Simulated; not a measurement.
## Be₁₂Mo (space group I4/mmm, No. 139; a cell from a computed database, its experimental status unchecked)

```yaml
crystal:
  lattice:
    - [-3.59113, 3.59113, 2.09104]
    - [3.59113, -3.59113, 2.09104]
    - [3.59113, 3.59113, -2.09104]
  atoms:
    - { symbol: Be, position: [0.50000, 0.00000, 0.00000] }
    - { symbol: Be, position: [0.00000, 0.00000, 0.50000] }
    - { symbol: Be, position: [0.50000, 0.50000, 0.50000] }
    - { symbol: Be, position: [0.00000, 0.50000, 0.00000] }
    - { symbol: Be, position: [0.00000, 0.35043, 0.35043] }
    - { symbol: Be, position: [0.00000, 0.64957, 0.64957] }
    - { symbol: Be, position: [0.64957, 0.00000, 0.64957] }
    - { symbol: Be, position: [0.35043, 0.00000, 0.35043] }
    - { symbol: Be, position: [0.50000, 0.28929, 0.78929] }
    - { symbol: Be, position: [0.50000, 0.71071, 0.21071] }
    - { symbol: Be, position: [0.71071, 0.50000, 0.21071] }
    - { symbol: Be, position: [0.28929, 0.50000, 0.78929] }
    - { symbol: Mo, position: [0.00000, 0.00000, 0.00000] }
```

Level of theory: PBEsol/PAW, no SOC. Settings: 10×10×10 k-points, 0.05 eV Fermi–Dirac smearing.

| Quantity | Value |
|---|---|
| Volume per atom | 8.30 Å³ |
| Density | 3.14 g/cm³ |
| Band gap | zero |
| Total energy | -460.250 eV/atom (σ→0; compares only within this code and set-up) |

Whether these cells are dynamically stable was not tested. The base started in C2/m and relaxed to I4/mmm at this level. The final runs are not spin-polarised.
